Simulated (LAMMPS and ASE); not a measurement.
Interatomic potentials scored against PBE on 6 thermal frames of Mg (hcp), 64 atoms, from CHGNet MD at 460 K and 0 GPa (started from the crystal; by its diffusion the run was solid).

Reference: DFT, PBE, plane waves, the unnamed code's default PAW set, run with the unnamed code at one k-point, whose own sampling error enters the misses (most for metals); rms force 0.37 eV/Å, static pressure 0.2 GPa, which carries the basis error of a finite cutoff. Potentials ran in LAMMPS and ASE. The frames were drawn by MD with CHGNet 0.3.0, so they lie where that potential goes, which can favour it. The MPtrj networks were trained on PBE and PBE+U, and their training set holds relaxations of crystals, many of these compositions among them. Potentials trained on another functional, or fitted to measurement, also carry the gap between that and the reference.

- MEAM AlSiMgCuFe.meam: classical MD, LAMMPS pair style meam, file AlSiMgCuFe.meam
- CHGNet r2SCAN: CHGNet transfer-learned on r2SCAN data
- CHGNet 0.3.0: CHGNet 0.3.0, trained on MPtrj (PBE and PBE+U)
- SevenNet-0: SevenNet-0, trained on MPtrj
- EAM-type Mg_mm.eam.fs: classical MD, LAMMPS pair style eam/fs, file Mg_mm.eam.fs
- fitted Lennard-Jones: Lennard-Jones 12-6 pair potential, with sigma and epsilon fitted to these very forces
- SevenNet-l3i5: SevenNet-l3i5, trained on MPtrj

Problem. Which of these can stand in for the reference forces here (a miss within 20 % of the rms force), and which do worse than predicting no force at all?

Solution. Best of all: SevenNet-l3i5 and SevenNet-0, level at 13 % of the rms force. Best of those that run as cheap classical or fitted potentials: MEAM AlSiMgCuFe.meam and the Lennard-Jones potential fitted to these very forces, level at 25 %. Within 20 %: SevenNet-0, SevenNet-l3i5. Worse than zero force: none. All, as per cent of the rms force: SevenNet-l3i5 13, SevenNet-0 13, MEAM AlSiMgCuFe.meam 25, fitted Lennard-Jones 25, CHGNet 0.3.0 27, EAM-type Mg_mm.eam.fs 36, CHGNet r2SCAN 59.
